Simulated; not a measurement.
Several settings converged on a (001) slab of Na2PdC2 (cut from a parent of space group no. 164; 10 atoms in the cell)

```
CELL_PARAMETERS angstrom
      4.52564     0.00000     0.00000
     -2.26282     3.91932     0.00000
      0.00000     0.00000    23.32510
ATOMIC_POSITIONS crystal
  Na 0.33333 0.66667 0.32283
  Na 0.66667 0.33333 0.45000
  Pd 0.00000 0.00000 0.38641
  C  0.00000 0.00000 0.30011
  C  0.00000 0.00000 0.47272
  Na 0.33333 0.66667 0.55000
  Na 0.66667 0.33333 0.67717
  Pd 0.00000 0.00000 0.61358
  C  0.00000 0.00000 0.52728
  C  0.00000 0.00000 0.69989
```

Base method: PBEsol, default PAW files made with PBE (plane waves).

Base settings: basis.ecutwfc = 30.9 Ry; kpoints.mp_grid.grid = 6 6 1; hamiltonian.xc = pbesol; hamiltonian.pseudopotentials = {kind: paw} (the program's default PAW files); scf.occupations.method = fermi_dirac; scf.occupations.width = 0.0037 Ry.

The count of work is k-points × plane waves × bands × iterations; it is no time. Core times come from one kind of shared machine, to one figure; runs under 30 s give none.

**The vacuum**

The mesh stays at the base's, so the ladder's end is converged at best in this setting alone.

Only quantities that move along the ladder and can be compared are tabulated.

| vacuum between outermost atoms (Å) | free energy less the last step's (meV/atom) | largest difference of a force vector from the last step's (eV/Å) | count of work / last |
|---|---|---|---|
| 3.0 | -38.16 | 0.907 | 0.26 |
| 4.0 | -1.64 | 0.109 | 0.37 |
| 5.0 | 0.67 | 0.009 | 0.40 |
| 6.0 | 0.22 | 0.001 | 0.39 |
| 7.0 | 0.06 | 0.001 | 0.45 |
| 8.0 | 0.02 | 0.000 | 0.44 |
| 10.0 | 0.00 | 0.000 | 0.49 |
| 12.0 | -0.01 | 0.000 | 0.54 |
| 14.0 | 0.01 | 0.000 | 0.65 |
| 17.0 | 0.00 | 0.001 | 0.73 |
| 20.0 | 0.00 | 0.000 | 0.81 |
| 25.0 | 0.00 | 0.000 | 0.87 |
| 30.0 | 0.00 | 0.000 | 1.0 |

Smallest vacuum between outermost atoms (Å) that holds the free energy within 1 meV/atom of the last step, with all finer ones: 5.0, at 0.40 of the last step's count of work; the step before is off by 1.6 meV/atom.

Smallest vacuum between outermost atoms (Å) that holds the forces within 0.02 eV/Å of the last step, with all finer ones: 5.0, at 0.40 of the last step's count of work; the step before is off by 0.11 eV/Å.

**The plane-wave cutoff**

The mesh stays at the base's, so the ladder's end is converged at best in this setting alone.

Only quantities that move along the ladder and can be compared are tabulated.

| basis.ecutwfc | free energy less the last step's (meV/atom) | largest difference of a force vector from the last step's (eV/Å) | count of work / last |
|---|---|---|---|
| 15.4 Ry | 2931.07 | 0.278 | 0.14 |
| 18.4 Ry | 711.07 | 0.602 | 0.18 |
| 21.7 Ry | 139.91 | 0.322 | 0.21 |
| 26.1 Ry | 14.82 | 0.053 | 0.27 |
| 30.9 Ry | 2.14 | 0.005 | 0.38 |
| 37.1 Ry | 0.53 | 0.001 | 0.42 |
| 46.3 Ry | 0.24 | 0.001 | 0.65 |
| 61.7 Ry | 0.00 | 0.000 | 1.0 |

Coarsest basis.ecutwfc that holds the forces within 0.01 eV/Å of the last step, with all finer ones: 30.9 Ry, at 0.38 of the last step's count of work; the step before is off by 0.053 eV/Å.

Coarsest basis.ecutwfc that holds the free energy within 5 meV/atom of the last step, with all finer ones: 30.9 Ry, at 0.38 of the last step's count of work; the step before is off by 15 meV/atom.

**The depth of the relaxed slab**

On a (001) slab of Na2PdC2 (cut from a parent of space group no. 164; 5 atoms in the cell), and deeper slabs.

In this ladder: relax = atoms; relax.f_tol = 0.02 eV/Å.

Surface energy = (E_slab − N e_bulk)/2A, with e_bulk from the bulk crystal on its finest mesh (351 k-points); errors per atom of slab and bulk, whose meshes differ, grow with N.

The mesh stays at the base's, so the ladder's end is converged at best in this setting alone.

Only quantities that move along the ladder and can be compared are tabulated.

```tsv
atoms	surface energy (J/m²)	relaxation steps	core time / last (rough)
5	3.775	6	–
15	4.073	6	0.3
20	4.050	7	0.7
25	4.034	6	1
```

Smallest size that holds the surface energy within 0.1 J/m² of the last step, with all finer ones: 15, at about 0.3 of the last step's time; the step before is off by 0.26 J/m².

On the base run: the starting cell comes from a database of computed structures (which also holds hypothetical and non-ambient phases and stackings), without a prior relaxation at this level. The slab is cut from that crystal, and its faces are unrelaxed. The cut goes through the C–C triple bonds of the C2 units and leaves bare C atoms on both faces, so the high surface energies are those of breaking these bonds, not of the easiest (001) cleavage. Its lattice was rescaled by up to half a per cent. Spin polarisation is off. In the base run, forces exceed 1 eV/Å.

Left out of this page: 1 run of the series outside the window shown, repeating another row's setting, or not comparable.

Keys are those of the program.
